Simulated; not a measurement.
# AlNi3, pressure series

The reference is AlNi$_{3}$ (space group P6_3/mmc, No. 194; a = 5.004 Å, c = 4.027 Å; weakly magnetic (sensitive to the mesh)). This hexagonal cell is a hypothetical polymorph: the known Ni$_{3}$Al is cubic (L1$_{2}$, Pm-3m).

Cell and atoms are relaxed at each pressure.

Calculations: PBEsol (PAW, no spin-orbit coupling).

```
pressure (GPa)  volume per atom (Å³/atom)
--------------  -------------------------
-2                                 11.027
-1                                 10.971
0                                  10.916
0.7                                10.879
1.5                                10.837
3                                  10.761
5                                       ?
7.5                                10.549
10                                 10.441
```

### Question
Fit the third-order Birch–Murnaghan form P(V) = (3B₀/2)[(V₀/V)^(7/3) − (V₀/V)^(5/3)]·[1 + (3/4)(B₀′ − 4)((V₀/V)^(2/3) − 1)] (squares taken in P) to the rows shown and predict the withheld row.

### Answer
Least squares on the printed values gives V₀ = 10.916 Å³/atom, B₀ = 203 GPa, B₀′ = 4.6; this predicts 10.664 Å³/atom, and the run gives 10.664 Å³/atom, in agreement.

Other magnetic orders were not ruled out. Load acts through the strain it causes; cell and atoms are relaxed under it. Stability against distortions was not tested. No other phases were tried under pressure. Seeded moments were not kept for the base.
